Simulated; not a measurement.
## Pressure series in MgI2

Start from MgI$_{2}$ in the CdI2 type structure (space group P-3m1, No. 164; layered, stacked along the Cartesian z axis).

```xyz
3
Lattice="4.1244 0.0000 0.0000 -2.0622 3.5718 0.0000 0.0000 0.0000 6.8311" Properties=species:S:1:pos:R:3 pbc="T T T"
Mg     0.0000     0.0000     0.0000
I      0.0000     2.3812     1.6772
I      2.0622     1.1906     5.1540
```

Cell and atoms are relaxed at each pressure.

The values are results of PBE-D3(BJ), without spin-orbit coupling, not measurements.

```
case              volume per atom  c/a ratio
----------------  ---------------  ---------
base                     33.54 Å³      1.656
pressure 0.3 GPa         32.96 Å³      1.645
pressure 0.7 GPa         32.32 Å³      1.634
pressure 1.5 GPa         31.29 Å³      1.621
pressure 3 GPa           29.84 Å³      1.608
pressure 5 GPa           28.41 Å³      1.602
pressure 7.5 GPa         27.06 Å³      1.602
pressure 10 GPa          25.99 Å³      1.605
```

Load acts through the strain it causes; cell and atoms are relaxed under it. No phonon test of stability was made. Competing high-pressure phases were not computed.
